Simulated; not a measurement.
## How the bulk modulus B0 of PbSe (Cmcm, No. 63, 4 atoms in the cell; start mp-1063670; high-pressure phase) moves with the method

No measured value is used here.

```
level (code)     value (GPa)  cell (Å³/atom)
---------------  -----------  --------------
LDA            43.7           26.69
PBEsol         36.7           27.65
r²SCAN            ?           29.39
```

Question: Some entries are withheld; supply them.

Answer: 
- r²SCAN, value (GPa): 27.4

Density-functional levels without +SOC have no spin–orbit coupling. LDA, PBEsol, r²SCAN: the bulk modulus is −V dP/dV from two relaxed cells at ±2 % in volume. LDA, PBEsol, r²SCAN: the relaxation could not lower the start's symmetry, so the cell can be a saddle point above a distorted one. Each level is taken at its own relaxed cell. Cutoffs differ between the levels. The program's density-functional and Hartree–Fock values are scalar-relativistic unless marked +SOC, with PAW data made under PBE.

A start named mp-… is a Materials Project structure, which need not be a measured phase.
